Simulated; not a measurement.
Reference: TiO2 (I4_1/amd), PBEsol, rigid bands (plane waves, PAW, scalar-relativistic); axes and stresses refer to this cell.

```
CELL_PARAMETERS angstrom
     -1.88479     1.88479     4.77659
      1.88479    -1.88479     4.77659
      1.88479     1.88479    -4.77659
ATOMIC_POSITIONS crystal
  Ti 0.00000 0.00000 0.00000
  Ti 0.75000 0.25000 0.50000
  O  0.95751 0.45751 0.50000
  O  0.20751 0.20751 0.00000
  O  0.79249 0.79249 0.00000
  O  0.54249 0.04249 0.50000
```

The Seebeck coefficient, p-type 1e19 cm⁻³ is 477 μV/K. The Seebeck coefficient, n-type 1e19 cm⁻³ comes out as -279 μV/K. The electron mass along x comes out as 0.42 mₑ.

Change: functional PBE, cell relaxed with it. What happens to Seebeck coefficient, p-type 1e19 cm⁻³, Seebeck coefficient, n-type 1e19 cm⁻³, electron mass along x?

Seebeck coefficient, p-type 1e19 cm⁻³ moves little, to 486 μV/K; Seebeck coefficient, n-type 1e19 cm⁻³ grows in size to -288 μV/K; electron mass along x goes up to 0.45 mₑ.

Change: functional r2SCAN on the same cell. What happens to Seebeck coefficient, p-type 1e19 cm⁻³, Seebeck coefficient, n-type 1e19 cm⁻³, electron mass along x?

Seebeck coefficient, p-type 1e19 cm⁻³ moves little, to 477 μV/K; Seebeck coefficient, n-type 1e19 cm⁻³ rises in size to -288 μV/K; electron mass along x grows to 0.46 mₑ.

Masses are for dilute carriers at 300 K, harmonic means over directions unless an axis is named. Seebeck coefficients are for the stated density at 300 K, with one relaxation time for all states and whether or not that doping can be reached. Spin-orbit coupling is left out unless a row names it. 

TiO2 (I4_1/amd) is not the form stable at room temperature and pressure; it is a metastable, high-pressure, high- or low-temperature or hypothetical form.
